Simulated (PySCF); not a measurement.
PySCF 2.14.0, WB97X/def2-tzvp, df: B(H)(Me)2(PH3) (CBC.P), 14 atoms. The geometry is a generated start, not checked to be a minimum at this level.

- task = energy
- method = wb97x
- basis = def2-tzvp
- two-electron scheme = density fitting
- mol.max_memory = 3000 MB
- mf.max_cycle = 100
- mf.DIIS = CDIIS (default)
- mf.conv_tol = 1e-09 (default)
- mf.grids.level = 3 (default)
- basis functions = 190
- grid points = 159544

```xyz
14

B      0.5222     0.3553     0.0539
H      1.6841     0.5899    -0.0980
C      0.0689     0.2131     1.6137
H      0.1124     1.1805     2.1125
H      0.7127    -0.4612     2.1816
H     -0.9556    -0.1483     1.7206
C     -0.4645     1.2902    -0.8475
H     -0.3851     2.3337    -0.5450
H     -1.5159     1.0129    -0.7411
H     -0.2259     1.2540    -1.9134
P      0.2364    -1.4356    -0.6907
H      0.4241    -1.7033    -2.0358
H     -1.0633    -1.9046    -0.6126
H      0.8495    -2.5765    -0.1982
```

With the defaults (mf.init_guess = minao, mf.diis_damp = 0, mf.diis_space = 8, newton = off, mf.level_shift = 0, mf.diis = true) it converges in 12 Fock builds. One run each on 2 threads, 1 BLAS thread, with these changes:
- mf.diis = false
- mf.init_guess = mod_huckel
- mf.diis_damp = 0.3
- mf.init_guess = atom
- mf.level_shift = 1 Hartree
- mf.diis_space = 12
- mf.init_guess = 1e
- mf.level_shift = 0.3 Hartree
- newton = Hessian by the SCF's own integrals

Task: Name the settings that don't reach the solution of the defaults.

Result: No convergence: mf.init_guess = 1e (the run ends without SCF convergence in 100 cycles). The rest reach the solution of the defaults.

| setting | Fock builds | end |
|---|---|---|
| the defaults | 12 | same solution |
| mf.diis_damp = 0.3 | 12 | same solution |
| mf.diis_space = 12 | 12 | same solution |
| mf.init_guess = atom | 12 | same solution |
| mf.init_guess = mod_huckel | 12 | same solution |
| mf.level_shift = 0.3 Hartree | 15 | same solution |
| mf.level_shift = 1 Hartree | 26 | same solution |
| newton = Hessian by the SCF's own integrals | 27 | same solution |
| mf.diis = false | 44 | same solution |
| mf.init_guess = 1e | 101 | no convergence |

Under newton the count holds the products with the orbital Hessian.
